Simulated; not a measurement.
The program is run on ZrSe₂O₆ (P2_1/c, 18 atoms in the cell), and the run fails. The aim is a self-consistent single point with DFT, PBEsol, plane waves, default PAW files made with PBE.

Cell that was meant: a = 5.0480 Å, b = 8.7300 Å, c = 7.0556 Å, α = 90.00°, β = 110.18°, γ = 90.00°.

Part of the input:

Input:
```yaml
    - [0.000000, 8.729967, 0.000000]
    - [-2.433623, 0.000000, 6.622595]
  atoms:
    - { symbol: Zr, position_ang: [0.000001, 0.500000, 0.499999] }
    - { symbol: Zr, position_ang: [0.000000, 0.000000, 0.000000] }
    - { symbol: Se, position_ang: [0.349232, 0.129570, 0.657690] }
    - { symbol: Se, position_ang: [0.650773, 0.629570, 0.842308] }
    - { symbol: Se, position_ang: [0.650772, 0.870430, 0.342309] }
    - { symbol: Se, position_ang: [0.349231, 0.370430, 0.157691] }
    - { symbol: O, position_ang: [0.112801, 0.036098, 0.740201] }
    - { symbol: O, position_ang: [0.887199, 0.536099, 0.759797] }
    - { symbol: O, position_ang: [0.887202, 0.963902, 0.259798] }
    - { symbol: O, position_ang: [0.112800, 0.463902, 0.240202] }
    - { symbol: O, position_ang: [0.640699, 0.140797, 0.871302] }
    - { symbol: O, position_ang: [0.359298, 0.640797, 0.628703] }
    - { symbol: O, position_ang: [0.359299, 0.859203, 0.128697] }
    - { symbol: O, position_ang: [0.640698, 0.359203, 0.371302] }
    - { symbol: O, position_ang: [0.232198, 0.314200, 0.653200] }
    - { symbol: O, position_ang: [0.767802, 0.814200, 0.846798] }
    - { symbol: O, position_ang: [0.767800, 0.685800, 0.346799] }
    - { symbol: O, position_ang: [0.232202, 0.185800, 0.153200] }
kpoints:
  mp_grid:
    grid: [3, 2, 3]
```

Output, abridged:

```
WARN basis.ecutwfc = 420 eV, the default
WARN dft: RAYON_NUM_THREADS=1 ignored (pool sized by the plan → 1); use --threads N
Pseudopotentials: kind: paw
Pseudopotential: Zr, paw, valence charge 12
Pseudopotential: Se, paw, valence charge 16
Pseudopotential: O, paw, valence charge 6
Error: SCF: the overlap matrix is not positive definite, so this SCF or pass stopped before solving anything: energies and bands computed with it would not be physical. With PAW pseudopotential files every eigenvalue of that matrix must be above 0; at 10 of 10 k-points the lowest is not, and the worst, at k-point 1 (counted from zero), is -1.9e-1 (as computed, with no allowance for rounding). The cause is the files, the structure or the cutoff, not the eigensolver. Where the projector spheres of two atoms overlap (a projector without an augmentation charge has none), move the closest atoms apart or use files with smaller projector spheres; norm-conserving files [...]
```

**Question.** Read the log: what does the program object to, and what is the fix?

**Answer.** The fault is this: fractional positions typed under position_ang; here the program stops on it instead of giving results. To fix it, make label and numbers agree, by changing either. The program stopped before any SCF iteration.

On the sound input: the starting cell comes from a database of published, mostly measured structures (it also holds non-ambient and calculated ones), without a prior relaxation at this level. Its lattice was rescaled by a random factor within 2.5 % of one.
